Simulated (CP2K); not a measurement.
**A short convergence ladder for I (Cm, 4 atoms in the cell)**

```
I
1.0
    4.36613     0.00000     0.00000
   -1.72284     4.01185     0.00000
    0.00000     0.00000     9.81937
I
4
Cartesian
  2.23623   3.39403   8.72050
  1.72872   2.62375   3.76082
  0.91458   1.38810   6.05855
  0.40707   0.61783   1.14887
```

Base method: PBE, GPW, DZVP-MOLOPT-SR-GTH basis, GTH-PBE potentials (GTH_POTENTIALS) in CP2K.

Base settings: CUTOFF = 400 Ry; REL_CUTOFF = 50 Ry; SMEAR/METHOD = FERMI_DIRAC; ELECTRONIC_TEMPERATURE = 232.09 K; KPOINTS/SCHEME = MONKHORST-PACK 3 3 1; XC_FUNCTIONAL = PBE; I/BASIS_SET = DZVP-MOLOPT-SR-GTH-q7; I/POTENTIAL = GTH-PBE-q7; METHOD = GPW; EPS_DEFAULT = 1e-10.

**The width of Fermi-Dirac smearing**

The mesh stays at the base's, so the ladder's end is converged at best in this setting alone.

Only quantities that move along the ladder and can be compared are tabulated; the gap is left out on so coarse a mesh.

```csv
ELECTRONIC_TEMPERATURE,free energy less the last step's (meV/atom),pressure (GPa),largest difference of a force vector from the last step's (eV/Å)
11604.5 K,-823.85,6.91,1.693
5802.26 K,-144.85,3.37,0.582
2320.9 K,-4.55,1.75,0.052
1160.45 K,0.00,1.64,0.000
```

Widest ELECTRONIC_TEMPERATURE that holds the forces within 0.02 eV/Å: not settled: the last two steps still differ by 0.052 eV/Å, over half the tolerance, so the ladder does not show it.

Widest ELECTRONIC_TEMPERATURE that holds the free energy within 5 meV/atom: not settled: the last two steps still differ by 4.6 meV/atom, over half the tolerance, so the ladder does not show it.

Widest ELECTRONIC_TEMPERATURE that holds the pressure within 1 GPa of the last step, with all finer ones: 2320.9 K; the step before is off by 1.7 GPa.

On the base run: the starting cell has typed, rounded lattice constants, without a prior relaxation at this level. Its lattice was rescaled by up to half a per cent. One atom was moved a little off its site on purpose. Values carry the incompleteness of an atom-centred basis. In the base run, forces exceed 1 eV/Å.
